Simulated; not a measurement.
Functionals compared on SiH3 on the 1x1 (10-10) surface of wurtzite AlN (cut with top plane Al + N), one in a 2x1 cell, started at the site 'hollow Al', in the program (plane waves, PAW). The structure was relaxed with PBE; the other rows are single points on it, each with its references at the same level. Cutoff 420 eV (500 eV for r2SCAN). The points keep PBE's geometry, so the relaxation of a polaron and the settling of charge on one site are left out.

Model: 36-atom slab, 8.9 Å thick at the start under the adsorbate (thin: gaps and levels are the slab's own), 3x4x1 mesh, Fermi-Dirac 0.01 eV, dipole correction, 16 atoms held, the rest relaxed; no symmetry held; spin-polarised, ending with about 0.8 μB a cell; orders that need a larger cell were not tried, no spin-orbit, no U, no dispersion correction. At the end it is bonded to Al + N. In PBE it is, or lies within 0.03 eV of, the lowest of the starts that converged. These notes are the PBE run's. RPBE: The program's check for a lower electronic state was not made. r2SCAN: The program's check for a lower electronic state was not made. Adsorption energies are against SiH4(g) − ½ H2(g). A negative adsorption energy means that the adsorbate is more stable on the surface than in its reference.

```tsv
functional	adsorption energy (eV)	rough cost of the single point
PBE	-0.18	–
RPBE	?	very roughly 7 core-minutes
r2SCAN	-0.34	around 10 core-minutes (rough)
```

Problem. Complete the blanks.

Solution. 
- RPBE, adsorption energy (eV): 0.05

The program is an electronic-structure code.
